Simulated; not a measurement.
Start of a relaxation of SiC/AlN (001) superlattice on SiC, mixed-cation interfaces in a c2x2 pattern (AlN held in this type, which need not be the stable form):

```xyz
96
Lattice="6.1941 0.0000 0.0000 0.0000 6.1941 0.0000 0.0000 0.0000 26.3807" Properties=species:S:1:pos:R:3 pbc="T T T"
Al     0.0000     0.0000    26.3807
Si     0.0000     3.0970     0.0000
Si     3.0970     0.0000     0.0000
Al     3.0970     3.0970    26.3807
C      1.5485     0.0000     1.0950
C      1.5485     3.0970     1.0950
C      4.6456     0.0000     1.0950
C      4.6456     3.0970     1.0950
Si     1.5485     1.5485     2.1899
Si     1.5485     4.6456     2.1899
Si     4.6456     1.5485     2.1899
Si     4.6456     4.6456     2.1899
C      0.0000     1.5485     3.2848
C      0.0000     4.6456     3.2848
C      3.0970     1.5485     3.2848
C      3.0970     4.6456     3.2848
Si     0.0000     0.0000     4.3798
Si     0.0000     3.0970     4.3798
Si     3.0970     0.0000     4.3798
Si     3.0970     3.0970     4.3798
C      1.5485     0.0000     5.4747
C      1.5485     3.0970     5.4747
C      4.6456     0.0000     5.4747
C      4.6456     3.0970     5.4747
Si     1.5485     1.5485     6.5697
Si     1.5485     4.6456     6.5697
Si     4.6456     1.5485     6.5697
Si     4.6456     4.6456     6.5697
C      0.0000     1.5485     7.6646
C      0.0000     4.6456     7.6646
C      3.0970     1.5485     7.6646
C      3.0970     4.6456     7.6646
Si     0.0000     0.0000     8.7596
Si     0.0000     3.0970     8.7596
Si     3.0970     0.0000     8.7596
Si     3.0970     3.0970     8.7596
C      1.5485     0.0000     9.8545
C      1.5485     3.0970     9.8545
C      4.6456     0.0000     9.8545
C      4.6456     3.0970     9.8545
Si     1.5485     1.5485    10.9495
Si     1.5485     4.6456    10.9495
Si     4.6456     1.5485    10.9495
Si     4.6456     4.6456    10.9495
C      0.0000     1.5485    12.0444
C      0.0000     4.6456    12.0444
C      3.0970     1.5485    12.0444
C      3.0970     4.6456    12.0444
Al     0.0000     0.0000    13.1394
Si     0.0000     3.0970    13.1394
Si     3.0970     0.0000    13.1394
Al     3.0970     3.0970    13.1394
N      1.5485     0.0000    14.2428
N      1.5485     3.0970    14.2428
N      4.6456     0.0000    14.2428
N      4.6456     3.0970    14.2428
Al     1.5485     1.5485    15.3462
Al     1.5485     4.6456    15.3462
Al     4.6456     1.5485    15.3462
Al     4.6456     4.6456    15.3462
N      0.0000     1.5485    16.4497
N      0.0000     4.6456    16.4497
N      3.0970     1.5485    16.4497
N      3.0970     4.6456    16.4497
Al     0.0000     0.0000    17.5531
Al     0.0000     3.0970    17.5531
Al     3.0970     0.0000    17.5531
Al     3.0970     3.0970    17.5531
N      1.5485     0.0000    18.6566
N      1.5485     3.0970    18.6566
N      4.6456     0.0000    18.6566
N      4.6456     3.0970    18.6566
Al     1.5485     1.5485    19.7600
Al     1.5485     4.6456    19.7600
Al     4.6456     1.5485    19.7600
Al     4.6456     4.6456    19.7600
N      0.0000     1.5485    20.8635
N      0.0000     4.6456    20.8635
N      3.0970     1.5485    20.8635
N      3.0970     4.6456    20.8635
Al     0.0000     0.0000    21.9669
Al     0.0000     3.0970    21.9669
Al     3.0970     0.0000    21.9669
Al     3.0970     3.0970    21.9669
N      1.5485     0.0000    23.0704
N      1.5485     3.0970    23.0704
N      4.6456     0.0000    23.0704
N      4.6456     3.0970    23.0704
Al     1.5485     1.5485    24.1738
Al     1.5485     4.6456    24.1738
Al     4.6456     1.5485    24.1738
Al     4.6456     4.6456    24.1738
N      0.0000     1.5485    25.2773
N      0.0000     4.6456    25.2773
N      3.0970     1.5485    25.2773
N      3.0970     4.6456    25.2773
```

All values below come from PBE (plane waves to 420 eV, PAW). Scalar-relativistic, without spin–orbit coupling. Its k-point mesh 4×4×1, Fermi–Dirac width 0.01 eV.

Held fixed: cell quantities a, b, angles; free forces relaxed under 0.025 eV/Å.

Task: What does it relax into, and how much energy is released?

Result: The energy falls by 0.945 eV, and the end has space group P-42m, which the start had and the run cannot lower.

```xyz
96
Lattice="6.1941 0.0000 0.0000 0.0000 6.1941 0.0000 0.0000 0.0000 26.3681" Properties=species:S:1:pos:R:3 pbc="T T T"
Al     0.0000     0.0000    26.3788
Si     0.0000     3.0971     0.0206
Si     3.0971     0.0000     0.0206
Al     3.0971     3.0971    26.3788
C      1.6066     0.0000     1.0958
C      1.4904     3.0971     1.0958
C      4.5875     0.0000     1.0958
C      4.7037     3.0971     1.0958
Si     1.5485     1.5485     2.1843
Si     1.5485     4.6456     2.1843
Si     4.6456     1.5485     2.1843
Si     4.6456     4.6456     2.1843
C      0.0000     1.5345     3.2822
C      0.0000     4.6596     3.2822
C      3.0971     1.5626     3.2822
C      3.0971     4.6316     3.2822
Si     0.0000     0.0000     4.3833
Si     0.0000     3.0971     4.3706
Si     3.0971     0.0000     4.3706
Si     3.0971     3.0971     4.3833
C      1.5505     0.0000     5.4717
C      1.5465     3.0971     5.4717
C      4.6436     0.0000     5.4717
C      4.6476     3.0971     5.4717
Si     1.5485     1.5485     6.5665
Si     1.5485     4.6456     6.5665
Si     4.6456     1.5485     6.5665
Si     4.6456     4.6456     6.5665
C      0.0000     1.5505     7.6614
C      0.0000     4.6436     7.6614
C      3.0971     1.5465     7.6614
C      3.0971     4.6476     7.6614
Si     0.0000     0.0000     8.7498
Si     0.0000     3.0971     8.7625
Si     3.0971     0.0000     8.7625
Si     3.0971     3.0971     8.7498
C      1.5345     0.0000     9.8509
C      1.5626     3.0971     9.8509
C      4.6596     0.0000     9.8509
C      4.6316     3.0971     9.8509
Si     1.5485     1.5485    10.9488
Si     1.5485     4.6456    10.9488
Si     4.6456     1.5485    10.9488
Si     4.6456     4.6456    10.9488
C      0.0000     1.6066    12.0373
C      0.0000     4.5875    12.0373
C      3.0971     1.4904    12.0373
C      3.0971     4.7037    12.0373
Al     0.0000     0.0000    13.1224
Si     0.0000     3.0971    13.1125
Si     3.0971     0.0000    13.1125
Al     3.0971     3.0971    13.1224
N      1.6295     0.0000    14.2258
N      1.4675     3.0971    14.2258
N      4.5646     0.0000    14.2258
N      4.7266     3.0971    14.2258
Al     1.5485     1.5485    15.3236
Al     1.5485     4.6456    15.3236
Al     4.6456     1.5485    15.3236
Al     4.6456     4.6456    15.3236
N      0.0000     1.5341    16.4295
N      0.0000     4.6600    16.4295
N      3.0971     1.5629    16.4295
N      3.0971     4.6312    16.4295
Al     0.0000     0.0000    17.5440
Al     0.0000     3.0971    17.5295
Al     3.0971     0.0000    17.5295
Al     3.0971     3.0971    17.5440
N      1.5514     0.0000    18.6437
N      1.5456     3.0971    18.6437
N      4.6427     0.0000    18.6437
N      4.6485     3.0971    18.6437
Al     1.5485     1.5485    19.7506
Al     1.5485     4.6456    19.7506
Al     4.6456     1.5485    19.7506
Al     4.6456     4.6456    19.7506
N      0.0000     1.5514    20.8575
N      0.0000     4.6427    20.8575
N      3.0971     1.5456    20.8575
N      3.0971     4.6485    20.8575
Al     0.0000     0.0000    21.9572
Al     0.0000     3.0971    21.9716
Al     3.0971     0.0000    21.9716
Al     3.0971     3.0971    21.9572
N      1.5341     0.0000    23.0717
N      1.5629     3.0971    23.0717
N      4.6600     0.0000    23.0717
N      4.6312     3.0971    23.0717
Al     1.5485     1.5485    24.1776
Al     1.5485     4.6456    24.1776
Al     4.6456     1.5485    24.1776
Al     4.6456     4.6456    24.1776
N      0.0000     1.6295    25.2754
N      0.0000     4.5646    25.2754
N      3.0971     1.4675    25.2754
N      3.0971     4.7266    25.2754
```
